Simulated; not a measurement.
Start of a relaxation of a bare TiN wire along [100], square section, 8 atoms a period:

```
CELL_PARAMETERS angstrom
     13.50000     0.00000     0.00000
      0.00000    13.50000     0.00000
      0.00000     0.00000     4.25000
ATOMIC_POSITIONS crystal
  Ti 0.42130 0.42130 0.00000
  N  0.42130 0.42130 0.50000
  N  0.42130 0.57870 0.00000
  Ti 0.42130 0.57870 0.50000
  N  0.57870 0.42130 0.00000
  Ti 0.57870 0.42130 0.50000
  Ti 0.57870 0.57870 0.00000
  N  0.57870 0.57870 0.50000
```

Level of theory: PBE (plane waves to 420 eV, PAW). Mesh 1×1×16. No spin polarisation, so a magnetic state wasn't tested. Periodic along z alone, with about 11 Å of vacuum beside it. An idealised model, cut from the bulk lattice. Fermi–Dirac width 0.05 eV. Atoms and the period are free.

**Question.** What does it relax into, and how much energy is released?

**Answer.** The free energy falls by 2.286 eV a period.

```
CELL_PARAMETERS angstrom
     13.50000     0.00000     0.00000
      0.00000    13.50000     0.00000
      0.00000     0.00000     4.00752
ATOMIC_POSITIONS crystal
  Ti 0.43097 0.43097 0.00000
  N  0.41827 0.41827 0.50000
  N  0.41827 0.58173 0.00000
  Ti 0.43097 0.56903 0.50000
  N  0.58173 0.41827 0.00000
  Ti 0.56903 0.43097 0.50000
  Ti 0.56903 0.56903 0.00000
  N  0.58173 0.58173 0.50000
```
